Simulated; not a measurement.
**Step by step: surface energy of the Ru(0001) slab, the mean of its two faces**

Consider the surface energy of the Ru(0001) slab, the mean of its two faces. Reaction: 7 Ru (hcp) → cell A.

A: a slab of Ru (hcp, P6₃/mmc) cut along (0001), 7 atoms, hexagonal cell of 2.72 Å (6.4 Å²), symmetry P-6m2, 12.7 Å thick under 16 Å of vacuum, in-plane vectors held at the crystal's; planes from bottom to top: Ru × 7; all atoms within 0.5 Å of the crystal's sites, so no reconstruction; spin state with PBE: run without spin.

Method: PAW, neutral cells at 0 K with nuclei at rest, on structures from PBE. The program runs with its default PAW set. Other levels take these structures. The lattices are those relaxed with PBE, so at other levels the solids can be strained, which adds to the spread.

Total energies of the cells in eV, at zero smearing width. They compare only within one column; the weights balance every element.

```
cell              atoms  weight     r2SCAN+D4          RPBE
----------------  -----  ------  ------------  ------------
A: Ru(0001) slab      7      +1  -41233.64263  -41199.92003
Ru (hcp)              2    −7/2  -11781.74682  -11771.95470
```

r2SCAN+D4: (-41233.64263) − 7/2 × (-11781.74682) = 2.4712 eV; dividing by 2 × 6.416 Å² and converting at 16.022 J/m² per eV/Å² gives 3.09 J/m².

RPBE: (-41199.92003) − 7/2 × (-11771.95470) = 1.9214 eV; dividing by 2 × 6.416 Å² and converting at 16.022 J/m² per eV/Å² gives 2.40 J/m².
